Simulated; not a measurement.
**Amorphous Zr20O43Ga2**

It comes from a melt-quench run on a machine-learned potential (CHGNet), relaxed afterwards by DFT. O atoms were pushed apart under 1.9 Å during the dynamics, to hinder bonds among them. The hot cell started wider than the set density and was brought back towards it in steps. It is the lowest in DFT energy of 2 quenches. It is a model cell: composition and starting density were chosen by hand, and all elements were melted together. No dispersion term was used.

Methods: PBE, scalar-relativistic without spin-orbit coupling; r2SCAN, scalar-relativistic without spin-orbit coupling; HSE06, scalar-relativistic without spin-orbit coupling. Geometry, pressure, stress and energy are those of the PBE run. Its sampling: a 2×2×2 Γ-centred mesh; Fermi-Dirac width 0.02 eV; no spin polarisation. Other functionals are single points at the zone centre (r2SCAN at 500 eV; exact exchange cut at the cell's faces), free to take moments where seeds were set. At PBE the levels at the filled edge of the gap are localised (band-tail or defect states), and the nearest spread-out levels lie 3.6 eV apart at the zone centre.

```yaml
number_of_atoms_in_the_cell: 65
Density (volume relaxed, without dispersion): 5.34 g/cm^3
volume_per_atom: 12.68 Å^3
Pressure on a 2×2×2 Γ-centred mesh: 0.02 GPa
Largest force and stress component on that mesh (the relaxation ran on the zone centre alone): 0.09 eV/Å and 0.1 GPa
Energy relative to monoclinic ZrO2 + beta Ga2O3 (lowest mix at this level among the phases computed, not always the ambient ones): 12.9 kJ/mol-atom
Level gap on a 2×2×2 Γ-centred mesh (PBE): 3.26 eV
Level gap at the zone centre (PBE): 3.26 eV
Level gap at the zone centre (r2SCAN): 3.69 eV
Level gap at the zone centre (HSE06): 4.73 eV
```

Neighbours within Zr-Zr 3.41 Å, Zr-O 2.70 Å, Zr-Ga 3.05 Å, O-O 1.58 Å, O-Ga 2.26 Å, Ga-Ga 2.68 Å count as bonded. Two cations that share two anions don't count as bonded, nor two that share one unless they lie closer than Zr-Zr 3.32 Å, Zr-Ga 2.96 Å, Ga-Ga 2.61 Å.

| Item | Result |
|---|---|
| Mean coordination of Zr by anions | 6.60 (9 with 6, 10 with 7, 1 with 8) |
| Mean coordination of O | 3.28 (3 with 2, 25 with 3, 15 with 4) |
| Mean coordination of Ga by anions | 4.50 (1 with 4, 1 with 5) |
| Mean Zr-O bond | 2.174 Å (spread 0.133 Å, 132 counted) |
| Mean O-Ga bond | 1.930 Å (spread 0.071 Å, 9 counted) |

Its density started from a set value of 5.29 g/cm³. The simulated quench (nominally 300 K/ps over its main leg) is rapid and tends to freeze in more defects than a deposited or slowly cooled glass has. One small periodic cell is one sample of the glass; other quenches scatter about these values. Volume and shape were free in the relaxation.
